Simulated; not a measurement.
**Magnetic orders in Fe**

Take Fe in the hcp (Mg type) structure (space group P6_3/mmc, No. 194; a = 2.429 Å, c = 3.842 Å; non-magnetic; a cell from a computed database, its experimental status unchecked) as the base.

Each order is relaxed in cell and atoms; arrows give the starting signs on the magnetic atoms.

Computed with PBEsol (PAW, scalar-relativistic without spin-orbit coupling).

Notes on the quantities. space group: of the atoms, moments ignored; energy relative to the base: σ→0; to 0.01 eV only: unlike meshes or grids.

```json
[
 {"case": "base", "volume per atom": "9.81 Å³", "space group": "P6_3/mmc (No. 194)", "energy relative to the base": "0.00 eV/atom"},
 {"case": "↑↓↓↑ start, q = (0, 1/2, 0), 4 atoms", "volume per atom": "?", "space group": "Cmcm (No. 63)", "energy relative to the base": "-0.01 eV/atom"},
 {"case": "non-magnetic", "volume per atom": "9.81 Å³", "space group": "P6_3/mmc (No. 194)", "energy relative to the base": "0.00 eV/atom"},
 {"case": "↑↓↑↓ start, q = (0, 1/2, 0), 4 atoms", "volume per atom": "9.81 Å³", "space group": "P6_3/mmc (No. 194)", "energy relative to the base": "0.00 eV/atom"},
 {"case": "↑↓↑↓ start, q = (0, 1/2, 1/2), 4 atoms", "volume per atom": "9.81 Å³", "space group": "P6_3/mmc (No. 194)", "energy relative to the base": "0.00 eV/atom"},
 {"case": "↑↓↑↓ start, q = (0, 0, 1/2), 4 atoms", "volume per atom": "9.81 Å³", "space group": "P6_3/mmc (No. 194)", "energy relative to the base": "0.00 eV/atom"},
 {"case": "↑↓ start, q = (0, 0, 0), 2 atoms", "volume per atom": "9.81 Å³", "space group": "P6_3/mmc (No. 194)", "energy relative to the base": "0.00 eV/atom"}
]
```

Q: Complete the table.

A: 
- ↑↓↓↑ start, q = (0, 1/2, 0), 4 atoms, volume per atom: 9.94 Å³

The magnetic state is the one reached from the starting moments; the real material's order can differ, and small cells can't hold many antiferromagnetic ones. Stability against distortions was not tested. Seeded moments were not kept for the base, ↑↓↑↓ start, q = (0, 1/2, 0), 4 atoms, ↑↓↑↓ start, q = (0, 1/2, 1/2), 4 atoms and ↑↓↑↓ start, q = (0, 0, 1/2), 4 atoms and more. Spin-polarised in the final run: ↑↓↓↑ start, q = (0, 1/2, 0), 4 atoms; the other runs are not. This is not the structure that Fe has at room temperature and ambient pressure.
